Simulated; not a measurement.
**Response to strain in CsPbBr3**

Base system: CsPbBr3 in the cubic perovskite structure (space group Pm-3m, No. 221; a = 5.872 Å). Axes: x, y, z lie along the cube axes.

Strains are applied to the cell and any free atomic positions relax.

All numbers come from PBEsol (plane waves to 420 eV, PAW, without spin-orbit coupling).

```json
[
 {"case": "base", "band gap": "1.43 eV", "shortest interatomic distance": "2.936 Å", "pressure": "0.00 GPa"},
 {"case": "isotropic strain −4.86 %", "band gap": "0.68 eV", "shortest interatomic distance": "2.793 Å", "pressure": "4.59 GPa"},
 {"case": "uniaxial strain ε_xx = +4.18 %", "band gap": "1.41 eV", "shortest interatomic distance": "2.936 Å", "pressure": "-0.72 GPa"},
 {"case": "tensor shear ε_yz = +0.86 %", "band gap": "1.40 eV", "shortest interatomic distance": "2.936 Å", "pressure": "0.00 GPa"}
]
```

With Pb present, leaving out spin-orbit coupling can change the band edges. No phonon test of stability was made. Many cubic perovskites are stable only at high temperature; tilts and polar distortions were not tested. This is not the structure that CsPbBr3 has at room temperature and ambient pressure.

The program is an electronic-structure code.
